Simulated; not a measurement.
Input and output of a zone-centre phonon calculation for SrGe2Rh2 (I4/mmm, 5 atoms in the cell).

Method of the run: LDA (PW92), PAW files made with PBE (plane waves).

```
CELL_PARAMETERS angstrom
     -2.09918     2.09918     5.42021
      2.09918    -2.09918     5.42021
      2.09918     2.09918    -5.42021
ATOMIC_POSITIONS crystal
  Sr 0.00000 0.00000 0.00000
  Ge 0.63367 0.63367 0.00000
  Ge 0.36633 0.36633 0.00000
  Rh 0.25000 0.75000 0.50000
  Rh 0.75000 0.25000 0.50000
```

Reference input (self-consistent single point, DFT, PBEsol, plane waves, PAW files made with PBE): kpoints.mp_grid.grid = 7 7 7; hamiltonian.xc = pbesol; hamiltonian.pseudopotentials = {kind: paw} (the program's default PAW files); scf.occupations.method = gaussian; scf.occupations.width = 0.05 eV. This run's input differs from it in these lines:

Input:
```diff
@@ -15,3 +15,3 @@
 hamiltonian:
-  xc: pbesol
+  xc: lda
   pseudopotentials: { paw: { folder: ./paw }, kind: paw }
@@ -19,6 +19,4 @@
   occupations: { method: gaussian, width: 0.05 }
-output:
-  forces: true
-  eigenvalues: true
-  stress: true
+phonons:
+  method: dfpt
```

Log, with long lists cut:

```
SCF iter   1: F=—  HF=-24444.944556 eV  |F-HF|=—  |Δ(HF+E_count)|=         —  Δρ=1.75e-1  dr2=5.81e1  ethr=3.10e-3  ⟨swp⟩=7.7  Hψ=12849  notcnv=0
all-band conjugate gradients solve this SCF's bands
preconditioner: auto → Kerker (q_TF=auto, 2.603 Å⁻¹)
SCF iter   2: F=—  HF=-24438.680591 eV  |F-HF|=—  |Δ(HF+E_count)|=    6.26e0  Δρ=6.93e-2  dr2=1.03e1  ethr=3.10e-3  ⟨swp⟩=3.1  Hψ=6203  notcnv=0  defer=140
   [... lines left out ...]
SCF iter  11: F=—  HF=-24437.232827 eV  |F-HF|=—  |Δ(HF+E_count)|=   3.33e-9  Δρ=1.94e-6  dr2=6.98e-9  ethr=5.19e-11  ⟨swp⟩=2.1  Hψ=3976  notcnv=0  defer=175
SCF iter  12: F=—  HF=-24437.232827 eV  |F-HF|=—  |Δ(HF+E_count)|=  8.95e-10  Δρ=4.48e-7  dr2=4.26e-10  ethr=9.70e-12  ⟨swp⟩=2.1  Hψ=3238  notcnv=0  defer=175
SCF iter  13: F=—  HF=-24437.232827 eV  |F-HF|=—  |Δ(HF+E_count)|=  9.09e-11  Δρ=1.68e-7  dr2=2.10e-11  ethr=1.00e-12  ⟨swp⟩=2.2  Hψ=3758  notcnv=0  defer=175
SCF iter  14: F=-24437.232827 eV  HF=-24437.232827 eV  |F-HF|=0.00e0  |Δ(HF+E_count)|=  3.64e-12  Δρ=4.74e-8  dr2=2.47e-12  ethr=1.00e-12  ⟨swp⟩=14.6  Hψ=16149  notcnv=0
SCF 1 converged in 14 iterations: F = -24437.232827 eV  dr2 = 2.47e-12
DFPT response loops at Γ: preconditioner auto → Kerker (q_TF=auto, 2.603 Å⁻¹) (partly filled bands, converged f_vac=0.000) …
Free energy (F): -24437.232827 eV
Internal energy: -24437.230112 eV  (E = F + TS)
E sigma→0 (E₀):  -24437.231470 eV
Entropy (-TS):   -0.002715 eV (-0.543 meV/atom)
Fermi energy:    13.516262 eV
--- Phonons (Γ-DFPT): 6 representative perturbations + reference, on 64 of 343 k-points (Σ response iterations 22) ---
  k mesh reduced under 4 symmetry operations, with k and −k counted as one. Each operation leaves every solved displacement unchanged or reverses it
  ASR residual: 1.128e-4 → 0.000e0 eV/Å²; symmetrization residual: 2.017e-5 eV/Å²
  ASR residual per site (eV/Å²): 1.13e-4 2.82e-5 2.82e-5 6.31e-5 6.31e-5
  Γ frequencies (cm⁻¹): 0.00 0.00 0.00 111.67 111.67 120.29 136.50 136.50 144.85 213.79 215.31 227.77 227.77 247.69 247.69
  non-analytic LO–TO correction: not included (Born effective charges unavailable; polar crystals: no LO–TO splitting at Γ)
```

The run converged in 14 iterations. 

Summary of the result:
- Free energy E − TS (on the zero of these files) = -24437.2328 eV
- Fermi level (on the code's own zero) = 13.52 eV
- Zone-centre frequencies (cm⁻¹; negative means imaginary) = 0, 0, 0, 112, 112, 120, 136, 136, 145, 214, 215, 228, 228, 248, 248

The starting cell comes from a database of computed structures (which also holds hypothetical and non-ambient phases and stackings), without a prior relaxation at this level. Spin polarisation is off.

Cost on one core of a shared machine: roughly 3 min.
